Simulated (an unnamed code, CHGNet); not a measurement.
For AgSbTe₂ (R-3m, No. 166, 4 atoms in the cell; start mp-12360), the machine-learned potential CHGNet-r²SCAN (trained on r²SCAN data) gives:

```
Property               Result
-------------------  --------
lattice parameter a   4.273 Å
lattice parameter c  21.597 Å
```

Q: What does PBEsol (unnamed code, plane waves, PAW) give for the same quantities?

A: 
- lattice constant a: 4.278 Å (grows by 0.1 %)
- lattice parameter c: 20.392 Å (drops by 5.6 %)

Changes are worked out from the printed values.

Unless a cell is named, each level is at its own relaxed cell (CHGNet-r²SCAN 28.45, PBEsol 26.94 Å³/atom).

Caveats: the relaxation could not lower the start's symmetry, so the cell can be a saddle point above a distorted one (CHGNet-r²SCAN, PBEsol). The unnamed code's density-functional and Hartree–Fock values are scalar-relativistic unless marked +SOC, with PAW data made under PBE.

A start named mp-… is a Materials Project structure, which need not be a measured phase.
